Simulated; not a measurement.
The starting structures come from a database of crystals and need not be the phases stable at ambient conditions.

By PBEsol, the system below comes out a metal.

Data:

```
Fe2Si
1.0
    3.89994     0.00000     0.00000
   -1.94997     3.37745     0.00000
    0.00000     0.00000     4.81744
Fe Si
4 2
Direct
  0.33333   0.66667   0.67907
  0.66667   0.33333   0.32093
  0.00000   0.00000   0.50000
  0.00000   0.00000   0.00000
  0.66667   0.33333   0.81882
  0.33333   0.66667   0.18118
```

The cell is taken as given; by PBEsol it stands under a pressure of -4.2 GPa.

Signs of the converged moments (0: under 0.4 μB), in the order of the atoms: + + + 0 0 0.

The current flows along the normal of the first two printed cell vectors, the (001) plane of the conventional cell. No spin-orbit coupling; the value is a mean over 0.1 eV about the Fermi level. The run is spin-polarised; it started with the fourth Fe's moment opposite to those of the other three, which was not kept, and the state reached was not compared with others, so a lower one may exist.

State the ballistic conductance per area according to PBEsol.

0.38 × 10¹⁵ S/m² for both spins, 0.36 from spin up and 0.018 from spin down (polarisation 90 %).
